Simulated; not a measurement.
The reference is Ta in the bcc (W type) structure (space group Im-3m, No. 229; a = 3.3206 Å; relaxed with 0.1 eV smearing). Axes: x, y, z lie along the cube axes.

(Cell as relaxed with PBE.)

Levels (PAW, earlier PAW set): PBE (420 eV, no SOC); r2SCAN (500 eV, spin-orbit coupling left out).

Each level relaxes its own structure.

| base | PBE | r2SCAN |
|---|---|---|
| volume per atom | 18.31 Å³ | 18.07 Å³ |
| lattice parameter a | 3.321 Å | 3.306 Å |
| band gap | zero | zero |

Perturbation: uniaxial strain ε_xx = −1.32 %, all other strain components held at zero, atoms relaxed at fixed cell.

```tsv
quantity	PBE	r2SCAN
stress (xx, yy, zz, yz, xz, xy; compression positive)	(3.6, 2.2, 2.2, 0.0, 0.0, 0.0) GPa	(withheld)
shortest interatomic distance	2.863 Å	(withheld)
energy relative to the base (free energy F)	+2.7 meV/atom	(withheld)
```

Q: Predict the r2SCAN column.

A: 
- stress (xx, yy, zz, yz, xz, xy; compression positive), r2SCAN: (3.7, 2.3, 2.3, 0.0, 0.0, 0.0) GPa
- shortest interatomic distance, r2SCAN: 2.851 Å
- energy relative to the base (free energy F), r2SCAN: +2.8 meV/atom

PBE's shortest interatomic distance lies 0.012 Å above r2SCAN's (0.4 %). Neither level is exact; r2SCAN is the comparison here, not a measurement.

No phonon test of stability was made. All final runs are without spin polarisation.
